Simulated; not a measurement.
Cell and atoms of liquid or glassy (it is in mid-quench) Ti₁₄Si₁₀N₂₈: The frame is taken from the quench, at a set temperature of 1485 K (mean kinetic temperature of the ramp that ends there 1811 K), run with the CHGNet potential and a short-range wall. N atoms were pushed apart under 1.9 Å during the dynamics, to hinder bonds among them. The volume is set by the preparation, not predicted. It is a model cell: composition and starting density were chosen by hand, and all elements were melted together. Formal charges leave 12 electrons over. Levels lie close to the Fermi energy in this frame, and no moments were tried. The stretch lasted under a few ps.

```yaml
crystal:
  lattice:
    - [8.44445, 0.00000, 0.00000]
    - [0.00000, 8.44445, 0.00000]
    - [0.00000, 0.00000, 8.44445]
  atoms:
    - { symbol: Ti, position: [0.97244, 0.77161, 0.95187] }
    - { symbol: Ti, position: [0.58883, 0.12845, 0.08780] }
    - { symbol: Ti, position: [0.75205, 0.98137, 0.39395] }
    - { symbol: Ti, position: [0.03547, 0.21009, 0.38475] }
    - { symbol: Ti, position: [0.36305, 0.28570, 0.35388] }
    - { symbol: Ti, position: [0.48119, 0.58796, 0.17967] }
    - { symbol: Ti, position: [0.98266, 0.52015, 0.27362] }
    - { symbol: Ti, position: [0.48782, 0.66849, 0.54717] }
    - { symbol: Ti, position: [0.78729, 0.40082, 0.66128] }
    - { symbol: Ti, position: [0.33633, 0.75511, 0.81266] }
    - { symbol: Ti, position: [0.21812, 0.35533, 0.04241] }
    - { symbol: Ti, position: [0.26043, 0.88139, 0.11788] }
    - { symbol: Ti, position: [0.70932, 0.06602, 0.72358] }
    - { symbol: Ti, position: [0.14651, 0.77499, 0.48082] }
    - { symbol: Si, position: [0.38001, 0.07185, 0.68221] }
    - { symbol: Si, position: [0.46349, 0.30261, 0.87060] }
    - { symbol: Si, position: [0.16847, 0.38889, 0.67067] }
    - { symbol: Si, position: [0.00975, 0.99845, 0.64374] }
    - { symbol: Si, position: [0.82365, 0.44265, 0.97627] }
    - { symbol: Si, position: [0.64543, 0.81179, 0.09686] }
    - { symbol: Si, position: [0.43665, 0.90699, 0.34630] }
    - { symbol: Si, position: [0.87585, 0.68348, 0.63784] }
    - { symbol: Si, position: [0.69950, 0.32978, 0.38168] }
    - { symbol: Si, position: [0.89728, 0.10609, 0.07098] }
    - { symbol: N, position: [0.29609, 0.59482, 0.61940] }
    - { symbol: N, position: [0.88225, 0.37797, 0.42064] }
    - { symbol: N, position: [0.49365, 0.72338, 0.01800] }
    - { symbol: N, position: [0.67068, 0.32842, 0.87239] }
    - { symbol: N, position: [0.03900, 0.96832, 0.10998] }
    - { symbol: N, position: [0.82747, 0.62470, 0.07314] }
    - { symbol: N, position: [0.44127, 0.36232, 0.06957] }
    - { symbol: N, position: [0.77433, 0.95866, 0.99303] }
    - { symbol: N, position: [0.87023, 0.89030, 0.71771] }
    - { symbol: N, position: [0.17381, 0.70725, 0.96551] }
    - { symbol: N, position: [0.30432, 0.25832, 0.55557] }
    - { symbol: N, position: [0.14519, 0.37572, 0.25640] }
    - { symbol: N, position: [0.98101, 0.65972, 0.46163] }
    - { symbol: N, position: [0.44018, 0.07309, 0.86645] }
    - { symbol: N, position: [0.95750, 0.50027, 0.75258] }
    - { symbol: N, position: [0.64847, 0.82870, 0.29662] }
    - { symbol: N, position: [0.67408, 0.17510, 0.52502] }
    - { symbol: N, position: [0.97080, 0.97274, 0.45245] }
    - { symbol: N, position: [0.30236, 0.70566, 0.30535] }
    - { symbol: N, position: [0.76172, 0.16715, 0.23278] }
    - { symbol: N, position: [0.26543, 0.38284, 0.84065] }
    - { symbol: N, position: [0.68340, 0.60301, 0.65302] }
    - { symbol: N, position: [0.02261, 0.20979, 0.65489] }
    - { symbol: N, position: [0.97917, 0.30461, 0.05902] }
    - { symbol: N, position: [0.20127, 0.93533, 0.68595] }
    - { symbol: N, position: [0.50500, 0.88828, 0.58418] }
    - { symbol: N, position: [0.53723, 0.45523, 0.38540] }
    - { symbol: N, position: [0.40330, 0.07727, 0.23333] }
```

Calculation: PBE, scalar-relativistic without spin-orbit coupling (plane waves to 420 eV, PAW). Sampling: a 2×2×2 shifted mesh; Fermi-Dirac width 0.1 eV; no spin polarisation.

### Question
What static pressure (without the ions' kinetic part) does the frame have on this sampling and cutoff?

### Answer
2.39 GPa

### Question
Give the DFT forces beside those of the CHGNet potential, and the mean absolute difference of the components.

### Answer

```csv
atom,Fx,Fy,Fz,Fx CHGNet,Fy CHGNet,Fz CHGNet
Ti1,-0.85,2.02,0.29,-1.54,1.80,0.40
Ti2,-1.91,0.06,-1.03,-1.31,0.22,-1.01
Ti3,2.78,4.40,3.19,1.75,3.66,2.26
Ti4,-0.51,-0.69,1.94,-0.57,-0.64,1.73
Ti5,0.43,0.90,-3.07,0.84,0.93,-2.03
Ti6,-2.26,-3.99,3.29,-1.42,-2.92,2.70
Ti7,-0.89,0.46,-0.30,-1.09,0.96,-0.93
Ti8,1.78,-3.05,-1.91,1.05,-1.85,-2.11
Ti9,-1.12,-2.89,-0.74,-0.69,-2.03,-0.47
Ti10,-1.08,0.00,-0.23,-0.91,0.09,-0.29
Ti11,-1.80,0.60,2.32,-1.08,-0.79,1.79
Ti12,-1.56,0.05,-0.50,-1.49,-0.14,0.02
Ti13,-1.84,0.10,1.20,-1.54,0.20,0.90
Ti14,4.72,1.74,-0.62,4.01,2.12,0.10
Si15,-2.62,-1.73,-4.11,-2.02,-1.73,-3.42
Si16,-1.15,0.71,0.47,-0.71,-0.37,0.44
Si17,-1.21,-0.37,-0.92,-1.41,-0.61,-0.74
Si18,4.06,4.76,0.33,3.38,3.67,0.16
Si19,1.86,-1.55,-0.79,1.37,-0.92,-0.80
Si20,4.91,2.44,-2.53,3.93,0.80,-1.13
Si21,0.97,-0.79,1.74,0.49,-0.86,0.99
Si22,-1.30,-0.19,1.17,-0.78,-0.24,1.10
Si23,-2.54,-2.79,-1.20,-1.90,-2.02,-0.97
Si24,1.13,0.40,1.27,0.91,0.53,1.08
N25,-2.11,0.36,1.40,-1.93,0.27,1.34
N26,1.19,1.88,0.43,0.71,1.03,0.48
N27,-1.54,1.57,-3.94,-1.62,1.83,-3.65
N28,1.48,-0.37,-0.38,1.32,-0.36,-0.40
N29,2.36,-0.40,-0.41,2.37,-0.99,-0.26
N30,-0.78,-0.48,0.29,-0.23,0.04,0.32
N31,1.55,-0.88,1.64,1.31,0.07,1.87
N32,-3.38,0.16,0.09,-2.98,0.33,0.06
N33,-1.31,-4.71,1.55,-1.52,-3.85,1.41
N34,1.01,-0.22,0.28,1.53,-0.10,-0.19
N35,-0.28,-2.09,2.29,0.02,-1.26,1.88
N36,3.15,-0.28,3.53,2.64,-0.10,3.46
N37,-2.72,-1.18,-0.04,-2.80,-1.69,-0.05
N38,1.94,2.01,2.11,1.98,1.61,1.58
N39,1.47,2.22,0.79,1.45,1.79,0.76
N40,-4.20,-3.53,-1.32,-2.98,-3.22,-1.38
N41,-0.14,0.68,0.48,-0.09,0.41,1.19
N42,1.03,0.40,-2.89,1.04,0.10,-2.53
N43,1.36,2.03,-0.08,1.19,2.10,-0.26
N44,-0.15,-0.01,0.60,-0.10,0.04,0.20
N45,2.55,-0.61,-2.03,1.60,-0.01,-2.58
N46,1.03,0.52,-0.23,0.64,0.39,-0.10
N47,-0.87,0.34,-0.30,-0.77,0.93,-0.63
N48,-3.71,0.00,-2.72,-2.73,-0.05,-2.28
N49,1.30,-0.33,0.03,1.07,-0.69,0.10
N50,-1.01,3.16,-0.37,-0.71,2.95,0.01
N51,0.88,-0.32,-0.97,0.33,-0.14,-0.54
N52,-0.12,-0.53,0.92,-0.03,-1.28,0.40
```
(forces in eV/Å)
Mean absolute difference 0.393 eV/Å against an r.m.s. DFT component of 1.88 eV/Å.
